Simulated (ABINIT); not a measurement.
## A self-consistent single point of HfGeS (P4/nmm, 6 atoms in the cell) with ABINIT

Computed with LDA (PW92), norm-conserving pseudopotentials (PseudoDojo nc-sr-04 LDA standard) (plane waves; ABINIT 10.0.3).

This input was run:

```
# HfGeS, PseudoDojo nc-sr-04 LDA standard
pp_dirpath "./"
pseudos "Hf.upf, Ge.upf, S.upf"
acell 3*1.0
rprim
         6.7933480995    0.0000000000    0.0000000000
         0.0000000000    6.7933480995    0.0000000000
         0.0000000000    0.0000000000   14.9176699929
natom 6
ntypat 3
znucl 72 32 16
typat 1 1 2 2 3 3
xred
         0.0000000000    0.5000000000    0.7261900000
         0.5000000000    0.0000000000    0.2738100000
         0.5000000000    0.5000000000    0.0000000000
         0.0000000000    0.0000000000    0.0000000000
         0.0000000000    0.5000000000    0.3798600000
         0.5000000000    0.0000000000    0.6201400000
ecut 39
occopt 3
tsmear 0.05 eV
nband 41
kptopt 1
ngkpt 7 7 4
nshiftk 1
shiftk 0 0 0
nstep 80
tolvrs 1.0e-12
prtwf 0
prtden 0
prtvol 1
```

Log, with long lists cut:

```
 Symmetries : space group P4/n m m (#129); Bravais tP (primitive tetrag.)

 -outvars: echo values of preprocessed input variables --------
            acell      1.0000000000E+00  1.0000000000E+00  1.0000000000E+00 Bohr
             ecut      3.90000000E+01 Hartree
              ixc       -1012
         kptrlatt        7    0    0      0    7    0      0    0    4
          kptrlen      4.75534367E+01
            natom           6
            nband          41
            ngfft          40      40      90
             nkpt          30
            nstep          80
             nsym          16
           ntypat           3
           occopt           3
            rprim      6.7933480995E+00  0.0000000000E+00  0.0000000000E+00
                       0.0000000000E+00  6.7933480995E+00  0.0000000000E+00
                       0.0000000000E+00  0.0000000000E+00  1.4917669993E+01
          spgroup         129
           tolvrs      1.00000000E-12
           tsmear      1.83746627E-03 Hartree
            typat      1  1  2  2  3  3
             xred      0.0000000000E+00  5.0000000000E-01  7.2619000000E-01
                       5.0000000000E-01  0.0000000000E+00  2.7381000000E-01
                       5.0000000000E-01  5.0000000000E-01  0.0000000000E+00
                       0.0000000000E+00  0.0000000000E+00  0.0000000000E+00
                       0.0000000000E+00  5.0000000000E-01  3.7986000000E-01
                       5.0000000000E-01  0.0000000000E+00  6.2014000000E-01
            znucl       72.00000   32.00000   16.00000

== DATASET  1 ==================================================================

 Real(R)+Recip(G) space primitive vectors, cartesian coordinates (Bohr,Bohr^-1):
 R(1)=  6.7933481  0.0000000  0.0000000  G(1)=  0.1472028  0.0000000  0.0000000
 R(2)=  0.0000000  6.7933481  0.0000000  G(2)=  0.0000000  0.1472028  0.0000000
 R(3)=  0.0000000  0.0000000 14.9176700  G(3)=  0.0000000  0.0000000  0.0670346
 Unit cell volume ucvol=  6.8844418E+02 bohr^3
 Angles (23,13,12)=  9.00000000E+01  9.00000000E+01  9.00000000E+01 degrees

 getcut: wavevector=  0.0000  0.0000  0.0000  ngfft=  40  40  90
         ecut(hartree)=     39.000   => boxcut(ratio)=   2.09449

12 -1012 3 -1 1618                            pspcod,pspxc,lmax,lloc,mmax
     nproj     2     2     2     2

12 -1012 2 -1 1524                            pspcod,pspxc,lmax,lloc,mmax
     nproj     2     2     2     0

12 -1012 2 -1 1132                            pspcod,pspxc,lmax,lloc,mmax
     nproj     2     2     2     0

   7.79266549E+03                                ecore*ucvol(ha*bohr**3)

_setup2: Arith. and geom. avg. npw (full set) are    8008.872    8008.855

--- !BeginCycle
solver: {iscf: 7, nstep: 80, nline: 4, wfoptalg: 0, }
tolerances: {tolvrs: 1.00E-12, }
...

     iter   Etot(hartree)      deltaE(h)  residm     vres2
 ETOT  1  -310.35014379248    -3.104E+02 7.346E-01 5.601E+02
 ETOT  2  -313.53845911746    -3.188E+00 6.729E-02 4.717E+03
 ETOT  3  -313.69225790171    -1.538E-01 1.322E-02 1.292E+03
 ETOT  4  -313.74636609120    -5.411E-02 1.216E-02 2.407E+00
 ETOT  5  -313.74653150630    -1.654E-04 4.555E-03 1.339E+00
 ETOT  6  -313.74659188560    -6.038E-05 2.753E-03 5.257E-01
   [... 3 lines left out ...]
 ETOT 10  -313.74661391245    -8.538E-11 1.356E-03 2.055E-08
 ETOT 11  -313.74661391245     8.924E-12 7.217E-04 6.780E-09
 ETOT 12  -313.74661391244     2.785E-12 1.083E-03 1.415E-10
 ETOT 13  -313.74661391245    -6.708E-12 5.923E-04 3.917E-12
 ETOT 14  -313.74661391246    -1.211E-11 6.489E-04 6.165E-14

 At SCF step   14       vres2   =  6.16E-14 < tolvrs=  1.00E-12 =>converged.

 Cartesian components of stress tensor (hartree/bohr^3)
  sigma(1 1)=  1.73262200E-04  sigma(3 2)=  0.00000000E+00
  sigma(2 2)=  1.73262200E-04  sigma(3 1)=  0.00000000E+00
  sigma(3 3)=  1.54885133E-04  sigma(2 1)=  0.00000000E+00

 ----iterations are completed or convergence reached----

 reduced coordinates (array xred) for    6 atoms
       0.000000000000      0.500000000000      0.726190000000
       0.500000000000      0.000000000000      0.273810000000
       0.500000000000      0.500000000000      0.000000000000
       0.000000000000      0.000000000000      0.000000000000
       0.000000000000      0.500000000000      0.379860000000
       0.500000000000      0.000000000000      0.620140000000
 cartesian forces (eV/Angstrom) at end:
    1      0.00000000000000     0.00000000000000    -0.13187622874764
    2      0.00000000000000     0.00000000000000     0.13187622874764
    3      0.00000000000000    -0.00000000000000     0.00000000000000
    4     -0.00000000000000     0.00000000000000    -0.00000000000000
    5      0.00000000000000     0.00000000000000     0.09164011833255
    6      0.00000000000000     0.00000000000000    -0.09164011833255
 frms,max,avg= 5.3530107E-02 1.3187623E-01   0.000E+00  0.000E+00  0.000E+00 e/A
 length scales=  1.000000000000  1.000000000000  1.000000000000 bohr
              =  0.529177208590  0.529177208590  0.529177208590 angstroms
 Fermi (or HOMO) energy (hartree) =   0.35967   Average Vxc (hartree)=  -0.45021
 Eigenvalues (hartree) for nkpt=  30  k points:
 kpt#   1, nband= 41, wtk=  0.00510, kpt=  0.0000  0.0000  0.0000 (reduced coord)
  -1.95979   -1.95977   -0.80782   -0.80648   -0.80636   -0.80636   -0.80623   -0.80623
  -0.56842   -0.56358   -0.55871   -0.55730   -0.55730   -0.55330   -0.55276   -0.55276
  -0.55090   -0.54866   -0.21503   -0.15441   -0.11637    0.13017    0.13407    0.19179
   0.19179    0.20409    0.24650    0.24650    0.26448    0.26466    0.26466    0.30622
   0.34145    0.37163    0.39736    0.40625    0.40625    0.40765    0.43913    0.49608
   0.50614
      occupation numbers for kpt#   1
   2.00000    2.00000    2.00000    2.00000    2.00000    2.00000    2.00000    2.00000
   2.00000    2.00000    2.00000    2.00000    2.00000    2.00000    2.00000    2.00000
   2.00000    2.00000    2.00000    2.00000    2.00000    2.00000    2.00000    2.00000
   2.00000    2.00000    2.00000    2.00000    2.00000    2.00000    2.00000    2.00000
   1.99990    0.00298    0.00000    0.00000    0.00000    0.00000    0.00000    0.00000
   0.00000
 prteigrs : prtvol=0 or 1, do not print more k-points.

--- !EnergyTerms
comment             : Components of total free energy in Hartree
kinetic             :  1.70743751609061E+02
hartree             :  8.11169806698104E+01
xc                  : -7.77874314547618E+01
Ewald energy        : -1.94665778862011E+02
psp_core            :  1.13192408484359E+01
local_psp           : -2.20124191708606E+02
non_local_psp       : -8.43487947085913E+01
internal            : -3.13746223606662E+02
'-kT*entropy'       : -3.90305799980755E-04
total_energy        : -3.13746613912462E+02
total_energy_eV     : -8.53747954594722E+03
band_energy         : -2.51605815357685E+01
...

-Cartesian components of stress tensor (GPa)         [Pressure= -4.9173E+00 GPa]
- sigma(1 1)=  5.09754904E+00  sigma(3 2)=  0.00000000E+00
- sigma(2 2)=  5.09754904E+00  sigma(3 1)=  0.00000000E+00
- sigma(3 3)=  4.55687716E+00  sigma(2 1)=  0.00000000E+00

 Calculation completed.
```

The run converged in 14 iterations.

The starting cell comes from a database of computed structures (which also holds hypothetical and non-ambient phases and stackings), without a prior relaxation at this level. Its lattice was rescaled by a random factor within 2.5 % of one. With a pressure of about -5 GPa the cell is away from its equilibrium volume at this level.

Cost on one core of a shared machine: roughly 20 min.
